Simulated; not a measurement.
The reference is KMgF$_{3}$ in the cubic perovskite structure (space group Pm-3m, No. 221; a = 4.054 Å). Axes: x, y, z lie along the cube axes.

(Cell as relaxed with PBE.)

Levels (PAW): PBE (420 eV, no spin-orbit coupling); PBEsol (420 eV, spin-orbit coupling left out).

Each level relaxes its own structure.

```csv
base,PBE,PBEsol
volume per atom,13.33 Å³,12.72 Å³
lattice parameter a,7.661 bohr,7.542 bohr
band gap,6.96 eV,7.12 eV
```

It is then changed as follows: biaxial strain −0.95 %, plane normal [111], relaxed out of plane (Cartesian); in-plane vectors clamped, the third vector and the atoms free.

```json
[
 {"quantity": "band gap", "PBE": "7.05 eV", "PBEsol": "7.21 eV"},
 {"quantity": "out-of-plane strain", "PBE": "+0.58 %", "PBEsol": "+0.62 %"},
 {"quantity": "energy relative to the base (free energy F)", "PBE": "+1.1 meV/atom", "PBEsol": "+1.1 meV/atom"}
]
```

PBE's band gap lies 0.16 eV below PBEsol's; PBE's out-of-plane strain lies 0.047 % below PBEsol's; the two agree on the energy relative to the base. Neither level is exact; PBEsol is the comparison here, not a measurement.

Stability against distortions was not tested.
